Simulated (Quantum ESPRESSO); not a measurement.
## Refining one setting for Sr4Nb5O15 (C2/m, 24 atoms in the cell)

```xyz
24
Lattice="8.5657 -2.8552 0.0000 8.5657 2.8552 0.0000 -1.9020 0.0000 6.7311" Properties=species:S:1:pos:R:3 pbc="T T T"
Sr     5.7411     0.0000     4.0928
Sr     9.4883     0.0000     2.6383
Sr    13.3766     0.0000     1.3358
Sr     1.8529     0.0000     5.3953
Nb     2.8356     0.0000     1.9952
Nb    12.3939     0.0000     4.7359
Nb     6.6963     0.0000     0.6751
Nb     8.5332     0.0000     6.0560
Nb    -0.9510     0.0000     3.3655
O     11.0305    -1.3900     0.6814
O      4.1990     1.3900     6.0497
O      4.1990    -1.3900     6.0497
O     11.0305     1.3900     0.6814
O      3.3319    -1.4276     3.3655
O      3.3319     1.4276     3.3655
O      8.1325     1.3907     4.6563
O      7.0970    -1.3907     2.0748
O      7.0970     1.3907     2.0748
O      8.1325    -1.3907     4.6563
O      0.9800     0.0000     2.7517
O     14.2495     0.0000     3.9794
O      4.7639     0.0000     1.3692
O     10.4656     0.0000     5.3619
O      8.5657     0.0000     0.0000
```

Computed with LDA (PZ), GBRV 1.5 ultrasoft (LDA) pseudopotentials (plane waves; Quantum ESPRESSO).

The starting cell comes from a database of computed structures (which also holds hypothetical and non-ambient phases and stackings), without a prior relaxation at this level. Spin polarisation is off; with an odd number of electrons in the cell that forces a metal, and a magnetic state may lie lower. In the base run, with a pressure of about -11 GPa the cell is away from its equilibrium volume at this level.

Held fixed: occupations = smearing; smearing = cold; degauss = 0.0147 Ry; potentials = {Sr: sr_lda_v1.uspp.F.UPF, Nb: nb_lda_v1.uspp.F.UPF, O: o_lda_v1.2.uspp.F.UPF}; K_POINTS = automatic 4 4 3 0 0 0; conv_thr = 1e-09 Ry. Moved along with it: ecutrho.

ΔF is the free energy per atom less that of the last row (46 Ry).

The series runs over ecutwfc = 16 Ry; 20 Ry; 24 Ry; 28 Ry; 32 Ry; 36 Ry; 40 Ry; 46 Ry.

### Question
From which setting on does the largest force stay within 0.02 eV/Å of the last one?

### Answer
From ecutwfc = 20 Ry on; the one before it is off by 0.32 eV/Å. The value it settles on is 0.175 eV/Å at this level of theory and with the other settings as held.

### Question
From which setting on does the pressure stay within 1 GPa of the last one?

### Answer
From ecutwfc = 36 Ry on; the one before it is off by 3.8 GPa. The value it settles on is -10.7 GPa at this level of theory and with the other settings as held.

```csv
ecutwfc,ΔF (meV/atom),pressure (GPa),largest force (eV/Å),plane waves,iterations
16 Ry,5419.9,-178.88,0.492,2426,14
20 Ry,1962.5,-93.30,0.182,3371,15
24 Ry,633.5,-46.09,0.182,4435,17
28 Ry,174.0,-23.71,0.165,5579,17
32 Ry,38.6,-14.46,0.172,6811,17
36 Ry,6.9,-11.22,0.175,8128,17
40 Ry,2.5,-10.55,0.175,9522,17
46 Ry,0.00,-10.70,0.175,11742,17
```
